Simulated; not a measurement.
Reference: monolayer GeS, PBE, rigid bands (plane waves, PAW, scalar-relativistic); axes and stresses refer to this cell.

```
GeS
1.0
    3.63854     0.00000     0.00000
    0.00000     4.52713     0.00000
    0.00000     0.00000    18.67823
Ge S
2 2
Cartesian
  2.72890   3.93187  10.62442
  0.90963   1.66830   8.05381
  0.90963   2.29112  10.39685
  2.72890   0.02756   8.28137
```

* **electron mass along x**: 0.63 mₑ
* **hole mass along x**: 1.85 mₑ
* **electron mass along y**: 0.26 mₑ

Task: After one change the values are electron mass along x 0.45 mₑ; hole mass along x 0.58 mₑ; electron mass along y 0.23 mₑ. Name the change that produced these shifts.
(A) biaxial strain -3 %
(B) biaxial strain +5 %
(C) biaxial strain +3 %
(D) biaxial strain +1 %

Result: A, biaxial strain -3 %

Masses are for dilute carriers at 300 K, harmonic means over directions unless an axis is named. Spin-orbit coupling is left out. The structure type is held under load, also where the real crystal would transform.
